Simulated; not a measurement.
End structure of NH3 on the 1x1 (111) surface of fcc Pt, one in a 2x2 cell, started at the site 'top Pt':

```xyz
20
Lattice="5.6144 0.0000 0.0000 -2.8072 4.8622 0.0000 0.0000 0.0000 26.0000" Properties=species:S:1:pos:R:3 pbc="T T T"
Pt     0.0000     1.6207     9.5649
Pt    -1.4036     4.0519     9.5649
Pt     2.8072     1.6207     9.5649
Pt     1.4036     4.0519     9.5649
Pt     1.4036     0.8104    11.8668
Pt     0.0000     3.2415    11.8668
Pt     4.2108     0.8104    11.8668
Pt     2.8072     3.2415    11.8668
Pt    -0.0004     0.0091    14.0977
Pt    -1.3956     2.4269    14.0977
Pt     2.8072     0.0000    14.1007
Pt     1.3959     2.4262    14.0977
Pt     0.0000     1.6207    16.4111
Pt    -1.4032     4.0521    16.3636
Pt     2.8072     1.6203    16.3636
Pt     1.4032     4.0521    16.3636
N      0.0000     1.6207    18.5521
H      0.9746     1.6385    18.8576
H     -0.5027     2.4559    18.8576
H     -0.4719     0.7678    18.8576
```

Model: 20-atom slab, 6.9 Å thick at the start under the adsorbate (thin: gaps and levels are the slab's own), 6x6x1 mesh, Fermi-Dirac 0.1 eV, dipole correction, 8 atoms held, the rest relaxed; symmetry of the start imposed; no spin, no spin-orbit, no U. At the end it is bonded to Pt. In D3-corrected PBE it is, or lies within 0.03 eV of, the lowest of the starts that converged.

A negative adsorption energy means that the adsorbate is more stable on the surface than in its reference.

Predict the adsorption energy against NH3(g) from PBE with D3(BJ) dispersion run with an electronic-structure code.

-0.96 eV

What change of the work function does PBE with D3(BJ) dispersion give?

-3.01 eV

Estimate the work function of the top face that PBE with D3(BJ) dispersion returns for this input.

2.65 eV
